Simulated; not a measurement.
**C under a change: 5 layers**

The parent structure is C in the diamond structure (space group Fd-3m, No. 227; a = 3.5603 Å). Axes: x, y, z lie along the cube axes.

The change: a free-standing slab of 5 layers (10 atoms, 2 a layer) is cut normal to [110], with 15 Å of vacuum and the in-plane cell held at bulk.

Computed with an electronic-structure code, r2SCAN, PAW, cutoff 500 eV, scalar-relativistic without spin-orbit coupling, earlier PAW set. k-mesh 13×9×1 (Γ-centred); smearing 0.05 eV (Fermi–Dirac), for the changed cell.

The layer's space group (with vacuum) is Pmma (No. 51) and the shortest interatomic distance falls by 0.112 Å (1.542 Å → 1.430 Å). The band gap changes from 4.36 eV to zero and the excess energy per area of both faces (slab less bulk energy over the cell's area: twice a surface energy) is 11.3 J/m² (uncertain by up to 0.2 J/m²). The change of the spacing d12 from its bulk value of 1.259 Å amounts to -15.7 % and the change of the spacing d23 from its bulk value of 1.259 Å comes out as +2.6 %.

Final structure:

```
CELL_PARAMETERS angstrom
      2.51749     0.00000     0.00000
      0.00000     3.56027     0.00000
      0.00000     0.00000    20.03499
ATOMIC_POSITIONS crystal
  C  0.25000 0.72031 0.38254
  C  0.75000 0.52969 0.38254
  C  0.75000 0.24024 0.43552
  C  0.25000 0.00976 0.43552
  C  0.25000 0.74856 0.50000
  C  0.75000 0.50144 0.50000
  C  0.75000 0.24024 0.56448
  C  0.25000 0.00976 0.56448
  C  0.25000 0.72031 0.61746
  C  0.75000 0.52969 0.61746
```

Slab and bulk use different k-meshes, which limits the precision of the excess energy. No phonon test of stability was made.
